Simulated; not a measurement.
Start of a relaxation of rock-salt BaO (0 0 1) on zinc-blende GaP (0 0 1) (film strained to the substrate, started from cuts of the bulks and a machine-learned relaxation; slabs Ga5P6 and Ba4O4, which can lie off the formulas), prepared with a machine-learned potential:

```yaml
crystal:
  lattice:
    - [3.89423, 0.00000, -0.09723]
    - [0.00000, 3.89423, -0.05713]
    - [0.62281, 0.57575, 26.95271]
  atoms:
    - { symbol: Ga, position: [0.87589, 0.99914, 0.19291] }
    - { symbol: Ga, position: [0.36994, 0.50932, 0.08785] }
    - { symbol: Ga, position: [0.87347, 0.98966, 0.39687] }
    - { symbol: Ga, position: [0.37568, 0.49273, 0.29481] }
    - { symbol: Ga, position: [0.37232, 0.48219, 0.50050] }
    - { symbol: P, position: [0.87137, 0.50208, 0.14290] }
    - { symbol: P, position: [0.37612, 0.01432, 0.03673] }
    - { symbol: P, position: [0.87608, 0.49188, 0.34564] }
    - { symbol: P, position: [0.37678, 0.99525, 0.24391] }
    - { symbol: P, position: [0.87181, 0.51459, 0.55134] }
    - { symbol: P, position: [0.37375, 0.98981, 0.44647] }
    - { symbol: Ba, position: [0.85791, 0.53532, 0.74550] }
    - { symbol: Ba, position: [0.36289, 0.01987, 0.62409] }
    - { symbol: Ba, position: [0.86198, 0.52173, 0.96981] }
    - { symbol: Ba, position: [0.35039, 0.03650, 0.85705] }
    - { symbol: O, position: [0.34195, 0.05388, 0.76331] }
    - { symbol: O, position: [0.84292, 0.53091, 0.65076] }
    - { symbol: O, position: [0.35699, 0.02069, 0.97360] }
    - { symbol: O, position: [0.84603, 0.54254, 0.87305] }
```

All values below come from PBE (plane waves to 420 eV, PAW). No spin–orbit coupling; the runs are not spin-polarised. Its k-point mesh 6×6×1, Fermi–Dirac width 0.05 eV.

Held fixed: cell quantities a, b, gamma; free forces relaxed under 0.04 eV/Å.

Question: What does it relax into, and how much energy is released?

Answer: The energy falls by 0.966 eV, and the end has space group P1.

```yaml
crystal:
  lattice:
    - [3.88827, -0.00216, -0.23622]
    - [-0.00030, 3.89412, -0.06408]
    - [-0.32287, 0.53790, 27.65598]
  atoms:
    - { symbol: Ga, position: [0.89372, 0.01034, 0.18794] }
    - { symbol: Ga, position: [0.33212, 0.51166, 0.08772] }
    - { symbol: Ga, position: [0.99647, 0.00661, 0.38726] }
    - { symbol: Ga, position: [0.44460, 0.50858, 0.28759] }
    - { symbol: Ga, position: [0.54895, 0.50349, 0.48772] }
    - { symbol: P, position: [0.86056, 0.51124, 0.13768] }
    - { symbol: P, position: [0.46803, 0.01246, 0.04056] }
    - { symbol: P, position: [0.97009, 0.50763, 0.33700] }
    - { symbol: P, position: [0.41901, 0.00951, 0.23743] }
    - { symbol: P, position: [0.07411, 0.50243, 0.53656] }
    - { symbol: P, position: [0.52184, 0.00504, 0.43632] }
    - { symbol: Ba, position: [0.70795, 0.51598, 0.75449] }
    - { symbol: Ba, position: [0.14617, 0.99057, 0.64015] }
    - { symbol: Ba, position: [0.83685, 0.51390, 0.97319] }
    - { symbol: Ba, position: [0.26666, 0.01546, 0.86302] }
    - { symbol: O, position: [0.21777, 0.01379, 0.77304] }
    - { symbol: O, position: [0.66212, 0.57371, 0.66544] }
    - { symbol: O, position: [0.29446, 0.01369, 0.98182] }
    - { symbol: O, position: [0.77281, 0.51631, 0.88216] }
```
